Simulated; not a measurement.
Start of a relaxation of Ni-slab on GaN-ML (a run towards one local minimum of the spacing) (with Ga/N of the lower layer towards Ni of the upper; GaN-ML a predicted or substrate-bound sheet, here with nickel on one side and vacuum on the other; layers strained to one cell; started ferromagnetic):

```yaml
crystal:
  lattice:
    - [6.41409, 0.00000, 0.00000]
    - [-3.20705, 5.55477, 0.00000]
    - [0.00000, 0.00000, 27.12800]
  atoms:
    - { symbol: Ga, position: [0.16667, 0.33333, 0.33176] }
    - { symbol: Ga, position: [0.16667, 0.83333, 0.33176] }
    - { symbol: Ga, position: [0.66667, 0.33333, 0.33176] }
    - { symbol: Ga, position: [0.66667, 0.83333, 0.33176] }
    - { symbol: N, position: [0.33333, 0.16667, 0.33176] }
    - { symbol: N, position: [0.33333, 0.66667, 0.33176] }
    - { symbol: N, position: [0.83333, 0.16667, 0.33176] }
    - { symbol: N, position: [0.83333, 0.66667, 0.33176] }
    - { symbol: Ni, position: [0.19048, 0.23809, 0.44603], spin: 0.7 }
    - { symbol: Ni, position: [0.33333, 0.66667, 0.44603], spin: 0.7 }
    - { symbol: Ni, position: [0.47619, 0.09524, 0.44603], spin: 0.7 }
    - { symbol: Ni, position: [0.61905, 0.52381, 0.44603], spin: 0.7 }
    - { symbol: Ni, position: [0.76191, 0.95238, 0.44603], spin: 0.7 }
    - { symbol: Ni, position: [0.90476, 0.38095, 0.44603], spin: 0.7 }
    - { symbol: Ni, position: [0.04762, 0.80952, 0.44603], spin: 0.7 }
    - { symbol: Ni, position: [0.38095, 0.47619, 0.52010], spin: 0.7 }
    - { symbol: Ni, position: [0.52381, 0.90476, 0.52010], spin: 0.7 }
    - { symbol: Ni, position: [0.66667, 0.33333, 0.52010], spin: 0.7 }
    - { symbol: Ni, position: [0.80952, 0.76190, 0.52010], spin: 0.7 }
    - { symbol: Ni, position: [0.95238, 0.19048, 0.52010], spin: 0.7 }
    - { symbol: Ni, position: [0.09524, 0.61905, 0.52010], spin: 0.7 }
    - { symbol: Ni, position: [0.23810, 0.04762, 0.52010], spin: 0.7 }
    - { symbol: Ni, position: [0.42857, 0.28571, 0.59416], spin: 0.7 }
    - { symbol: Ni, position: [0.57143, 0.71429, 0.59416], spin: 0.7 }
    - { symbol: Ni, position: [0.71429, 0.14286, 0.59416], spin: 0.7 }
    - { symbol: Ni, position: [0.85714, 0.57143, 0.59416], spin: 0.7 }
    - { symbol: Ni, position: [0.00000, 0.00000, 0.59416], spin: 0.7 }
    - { symbol: Ni, position: [0.14286, 0.42857, 0.59416], spin: 0.7 }
    - { symbol: Ni, position: [0.28571, 0.85714, 0.59416], spin: 0.7 }
    - { symbol: Ni, position: [0.19048, 0.23809, 0.66822], spin: 0.7 }
    - { symbol: Ni, position: [0.33333, 0.66667, 0.66822], spin: 0.7 }
    - { symbol: Ni, position: [0.47619, 0.09524, 0.66822], spin: 0.7 }
    - { symbol: Ni, position: [0.61905, 0.52381, 0.66822], spin: 0.7 }
    - { symbol: Ni, position: [0.76191, 0.95238, 0.66822], spin: 0.7 }
    - { symbol: Ni, position: [0.90476, 0.38095, 0.66822], spin: 0.7 }
    - { symbol: Ni, position: [0.04762, 0.80952, 0.66822], spin: 0.7 }
```

Computed with PBE+D3(BJ) (plane waves to 420 eV, PAW). Spin–orbit coupling is left out. Its k-point mesh 6×6×1, Fermi–Dirac width 0.05 eV. A dipole correction is on.

Held fixed: the whole cell; x and y of atoms 23, 24, 25, 26, 27, 28, 29, 30, 31, 32, 33, 34, 35, 36 are held; free forces relaxed under 0.02 eV/Å.

What does it relax into, and how much energy is released?

The energy falls by 1.248 eV, and the end has space group P3, which the start had and the run cannot lower; the largest move of an atom within the cell is 0.678 Å (N6).

```yaml
crystal:
  lattice:
    - [6.41409, 0.00000, 0.00000]
    - [-3.20705, 5.55477, 0.00000]
    - [0.00000, 0.00000, 27.12800]
  atoms:
    - { symbol: Ga, position: [0.16149, 0.32526, 0.35326] }
    - { symbol: Ga, position: [0.16377, 0.83851, 0.35326] }
    - { symbol: Ga, position: [0.66667, 0.33333, 0.35352] }
    - { symbol: Ga, position: [0.67474, 0.83623, 0.35326] }
    - { symbol: N, position: [0.33500, 0.16799, 0.33969] }
    - { symbol: N, position: [0.33333, 0.66667, 0.35675] }
    - { symbol: N, position: [0.83201, 0.16701, 0.33969] }
    - { symbol: N, position: [0.83299, 0.66500, 0.33969] }
    - { symbol: Ni, position: [0.19101, 0.23630, 0.44272], spin: 0.7 }
    - { symbol: Ni, position: [0.33333, 0.66667, 0.43110], spin: 0.7 }
    - { symbol: Ni, position: [0.47306, 0.09650, 0.44009], spin: 0.7 }
    - { symbol: Ni, position: [0.62344, 0.52694, 0.44009], spin: 0.7 }
    - { symbol: Ni, position: [0.76370, 0.95471, 0.44272], spin: 0.7 }
    - { symbol: Ni, position: [0.90350, 0.37656, 0.44009], spin: 0.7 }
    - { symbol: Ni, position: [0.04529, 0.80899, 0.44272], spin: 0.7 }
    - { symbol: Ni, position: [0.38298, 0.47988, 0.51396], spin: 0.7 }
    - { symbol: Ni, position: [0.52012, 0.90310, 0.51396], spin: 0.7 }
    - { symbol: Ni, position: [0.66667, 0.33333, 0.51477], spin: 0.7 }
    - { symbol: Ni, position: [0.80942, 0.76253, 0.51635], spin: 0.7 }
    - { symbol: Ni, position: [0.95311, 0.19058, 0.51635], spin: 0.7 }
    - { symbol: Ni, position: [0.09690, 0.61702, 0.51396], spin: 0.7 }
    - { symbol: Ni, position: [0.23747, 0.04689, 0.51635], spin: 0.7 }
    - { symbol: Ni, position: [0.42857, 0.28571, 0.58970], spin: 0.7 }
    - { symbol: Ni, position: [0.57143, 0.71429, 0.58961], spin: 0.7 }
    - { symbol: Ni, position: [0.71429, 0.14286, 0.58970], spin: 0.7 }
    - { symbol: Ni, position: [0.85714, 0.57143, 0.58970], spin: 0.7 }
    - { symbol: Ni, position: [0.00000, 0.00000, 0.59063], spin: 0.7 }
    - { symbol: Ni, position: [0.14286, 0.42857, 0.58961], spin: 0.7 }
    - { symbol: Ni, position: [0.28571, 0.85714, 0.58961], spin: 0.7 }
    - { symbol: Ni, position: [0.19048, 0.23810, 0.66457], spin: 0.7 }
    - { symbol: Ni, position: [0.33333, 0.66667, 0.66426], spin: 0.7 }
    - { symbol: Ni, position: [0.47619, 0.09524, 0.66425], spin: 0.7 }
    - { symbol: Ni, position: [0.61905, 0.52381, 0.66425], spin: 0.7 }
    - { symbol: Ni, position: [0.76190, 0.95238, 0.66457], spin: 0.7 }
    - { symbol: Ni, position: [0.90476, 0.38095, 0.66425], spin: 0.7 }
    - { symbol: Ni, position: [0.04762, 0.80952, 0.66457], spin: 0.7 }
```
